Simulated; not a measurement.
L1₀ (CuAu-type) FePd was calculated with revPBE (plane waves, PAW).

Settings: plane-wave cutoff 520 eV, 20×20×16 k mesh (along the axes of the cell as run), Fermi–Dirac smearing 0.05 eV, spin-polarised with parallel moments, scalar-relativistic PAW data made under PBE.

Properties against volume:

Shape and atoms are relaxed at each volume.

```csv
V (Å³/atom),P (GPa),moment (μB per cell of 2 atoms),c (Å),a (Å)
13.600,6.90,3.29,3.748,2.694
13.883,3.24,3.31,3.772,2.713
14.166,0.01,3.34,3.795,2.732
14.450,-2.86,3.36,3.817,2.752
14.733,-5.43,3.38,3.838,2.771
```

Note: the bulk modulus comes from volumes at which shape and atoms were relaxed.
